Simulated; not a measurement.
The reference is TlBr in the CsCl type structure (space group Pm-3m, No. 221; a = 4.0532 Å). Axes: x, y, z lie along the cube axes.

Method: PBE/PAW, no SOC.

Strains are applied to the cell and any free atomic positions relax; under biaxial strain the out-of-plane vector relaxes too.

One change was made to it. Results:

The valley order (the lowest conduction-band minima on the path, energy above the VBM, named in the base's zone) goes from X along ⟨100⟩ 1.99 eV; R along ⟨111⟩ 2.35 eV to X along [001] 1.95 eV; X along [010] 2.04 eV; R along [111] 2.32 eV; the shortest interatomic distance goes up by 0.016 Å (3.510 Å → 3.526 Å); the energy increases by 0.8 meV/atom.

Question: Which of these changes matches the shifts?
A) biaxial strain +3.00 %, plane normal [001], relaxed out of plane
B) biaxial strain +1.00 %, plane normal [001], relaxed out of plane
C) biaxial strain +1.50 %, plane normal [001], relaxed out of plane

Answer: B, biaxial strain +1.00 %, plane normal [001], relaxed out of plane. For comparison, the valley order in the other runs: biaxial strain +3.00 %, plane normal [001], relaxed out of plane gives X along [001] 1.89 eV; X along [010] 2.13 eV; R along [111] 2.27 eV; biaxial strain +1.50 %, plane normal [001], relaxed out of plane gives X along [001] 1.93 eV; X along [010] 2.07 eV; R along [111] 2.30 eV.

With Tl present, leaving out spin-orbit coupling can change the band edges. The levels and masses belong to the bands next to the band gap. No phonon test of stability was made.
